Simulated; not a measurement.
**Unnamed-code run on the (111) slab of Ir (cut from a parent of space group no. 225; 5 atoms in the cell): self-consistent single point**

Method of the run: PBE (plane waves, PAW; the unnamed code).

This input was run:

Unnamed-code input:
```yaml
crystal:
  lattice:
    - [2.701714, 0.000000, 0.000000]
    - [1.350857, 2.339753, 0.000000]
    - [0.000000, 0.000000, 22.823710]
  atoms:
    - { symbol: Ir, position: [0.333333, 0.333333, 0.306699] }
    - { symbol: Ir, position: [0.666667, 0.666667, 0.403348] }
    - { symbol: Ir, position: [0.000000, 0.000000, 0.499998] }
    - { symbol: Ir, position: [0.333333, 0.333333, 0.596652] }
    - { symbol: Ir, position: [0.666667, 0.666667, 0.693301] }
basis:
  ecutwfc: 420.0 eV
kpoints:
  mp_grid:
    grid: [13, 13, 1]
hamiltonian:
  xc: pbe
  pseudopotentials:
    kind: paw
scf:
  occupations:
    method: gaussian
    width: 0.1 eV
output:
  forces: true
  eigenvalues: true
  stress: true
```

Output, abridged:

```
WARN the atoms were moved onto the symmetric positions of the space group found under crystal.symmetry.tolerance 1.0e-5 (fractional …
WARN dft: RAYON_NUM_THREADS=1 ignored (pool sized by the plan → 1); use --threads N
Pseudopotentials: kind: paw
Pseudopotential: Ir, paw, valence charge 17
Crystal: 5 atoms, lattice volume = 144.277 Å³
Basis set: ecut = 420 eV, 2855 PW (Γ), exchange–correlation on 40×40×320 points (8 copies of the dense FFT grid, shifted against one another)
Bands: 51, of which v1, the nominal top of the filled ones, is band 43 counted from 1 (42 counted from 0)
Symmetry: 12 space group operations
Space group: P-3m1 (ITA 164), of the structure as read, at distance tolerance 5.2e-5 Å
k-points: 21 of 169
Initial density: superposition of atomic densities (neutral atoms: chi_scale 0, normalization atom), corrected by the library's trained network
Initial wavefunctions: pseudopotential atomic-orbital guess
Eigensolver: davidson
Functional: x = pbe(κ = 0.804, μ = 0.2195149727645171), c = pbe(β = 0.06672455060314922)
SCF iter   1: F=—  HF=-59674.743599 eV  |F-HF|=—  |Δ(HF+E_count)|=         —  Δρ=1.15e-2  dr2=2.20e0  ethr=1.77e-3  ⟨swp⟩=8.2  Hψ=4755  notcnv=0  defer=4
all-band conjugate gradients solve this SCF's bands
preconditioner: auto → LDOS
SCF iter   2: F=—  HF=-59674.708343 eV  |F-HF|=—  |Δ(HF+E_count)|=   3.53e-2  Δρ=5.72e-3  dr2=4.68e-2  ethr=1.77e-3  ⟨swp⟩=1.2  Hψ=1245  notcnv=0  defer=14
SCF iter   3: F=—  HF=-59674.701392 eV  |F-HF|=—  |Δ(HF+E_count)|=   6.95e-3  Δρ=2.60e-3  dr2=2.27e-2  ethr=5.50e-5  ⟨swp⟩=2.7  Hψ=1728  notcnv=0  defer=25
SCF iter   4: F=—  HF=-59674.699373 eV  |F-HF|=—  |Δ(HF+E_count)|=   2.02e-3  Δρ=5.11e-4  dr2=2.15e-3  ethr=2.67e-5  ⟨swp⟩=1.4  Hψ=1092  notcnv=0  defer=25
SCF iter   5: F=—  HF=-59674.699398 eV  |F-HF|=—  |Δ(HF+E_count)|=   2.42e-5  Δρ=1.58e-4  dr2=6.01e-5  ethr=2.53e-6  ⟨swp⟩=2.2  Hψ=1358  notcnv=0  defer=25
SCF iter   6: F=—  HF=-59674.699384 eV  |F-HF|=—  |Δ(HF+E_count)|=   1.36e-5  Δρ=4.52e-5  dr2=8.20e-6  ethr=7.07e-8  ⟨swp⟩=2.7  Hψ=1855  notcnv=0  defer=22
SCF iter   7: F=—  HF=-59674.699385 eV  |F-HF|=—  |Δ(HF+E_count)|=   1.15e-6  Δρ=2.73e-5  dr2=2.15e-6  ethr=9.65e-9  ⟨swp⟩=2.8  Hψ=1863  notcnv=0  defer=22
SCF iter   8: F=-59674.699385 eV  HF=-59674.699385 eV  |F-HF|=1.34e-8  |Δ(HF+E_count)|=   3.00e-7  Δρ=7.58e-6  dr2=9.53e-8  ethr=1.18e-10  ⟨swp⟩=10.8  Hψ=5850  notcnv=0
SCF 1 converged in 8 iterations: F = -59674.699385 eV  dr2 = 9.53e-8
SCF converged after 8 iterations
Free energy (F): -59674.699385 eV
Harris-Foulkes:  -59674.699385 eV  (|F-HF|=1.34e-8)
Internal energy: -59674.660981 eV  (E = F + TS)
E sigma→0 (E₀):  -59674.680183 eV
Entropy (-TS):   -0.038403 eV (-7.681 meV/atom)
Fermi energy:    9.806891 eV
--- Per-component energies (eV) ---
  E_band       = -1751.735207
  E_kinetic    = 3112.862763
  E_local      = -112845.987685  (includes V_loc(G=0)·N_el)
  E_nonlocal   = 364.533053
  E_hartree    = 55137.246820
  E_xc         = -1337.968501
  E_vxc        = -1497.858817  (∫ρ·V_xc dr)
  E_paw        = -46117.330028  (= ΣΔE_a)
  E_vpaw       = -1159.811410  (= ΣTr[D̂ρ^β])
  E_aug_tail   = 0.000271  (compensation charges beyond the density's cutoff)
  E_ewald      = 42011.982326
  E_smearing   = -0.038403  (= −TS)
  E_closure    = -0.000000  (closes the sum)
  Σ components = -59674.699385   (vs F -59674.699385, Δ=0.00e0)
--- Forces (eV/Å), atoms counted from 1 ---
  atom   1  Ir     0.00000000    -0.00000000    -0.05817753
  atom   2  Ir    -0.00000000    -0.00000000    -0.43826951
  atom   3  Ir    -0.00000000     0.00000000     0.00000000
  atom   4  Ir     0.00000000     0.00000000     0.43826951
  atom   5  Ir     0.00000000     0.00000000     0.05817753
  max |Σ_I F_I| component: 4.86e-17 eV/Å
--- Stress (GPa, compression-positive) ---
        1.571866       0.000000      -0.000000
        0.000000       1.571866       0.000000
       -0.000000       0.000000       2.717792
  P = ⅓ Tr σ = 1.9538 GPa (19.538 kbar)
  The stress holds the Pulay correction. Without it, at fixed plane waves, as pw.x and ABINIT print it: P = 1.9109 GPa
--- Band table (eV; the first three rows and the last of 21) ---
  k-point 0: bands = ["-83.1188", "-83.0891", "-83.0681", "-82.4615", "-82.4615", "-40.3241", "-40.0507", "-39.7621", "-39.6960", "-39.6960", "-39.6575", "-39.6575", "-39.6133", "-39.6133", "-39.2240", "-39.2147", "-39.0444", "-39.0444", "-39.0443", [...]
  k-point 1: bands = ["-83.1155", "-83.0864", "-83.0660", "-82.4589", "-82.4589", "-40.3122", "-40.0482", "-39.7783", "-39.7293", "-39.7070", "-39.6809", "-39.6666", "-39.6507", "-39.6203", "-39.2200", "-39.2125", "-39.0804", "-39.0802", "-39.0531", [...]
  k-point 2: bands = ["-83.1062", "-83.0789", "-83.0603", "-82.4515", "-82.4515", "-40.2792", "-40.0476", "-39.8554", "-39.8146", "-39.7522", "-39.7369", "-39.7126", "-39.6916", "-39.6401", "-39.2124", "-39.2092", "-39.1777", "-39.1761", "-39.0772", [...]
  k-point 20: bands = ["-83.0459", "-83.0361", "-83.0356", "-82.4098", "-82.4098", "-40.2286", "-40.2236", "-40.1503", "-40.1413", "-40.0506", "-40.0477", "-39.8763", "-39.8691", "-39.8219", "-39.5058", "-39.5055", "-39.4192", "-39.4189", [...]
```

The run converged in 8 iterations.

The starting cell has typed, rounded lattice constants, without a prior relaxation at this level. The slab is cut from that crystal, and its faces are unrelaxed. Its lattice was rescaled by up to half a per cent. Spin-orbit coupling is off. Spin polarisation is off.
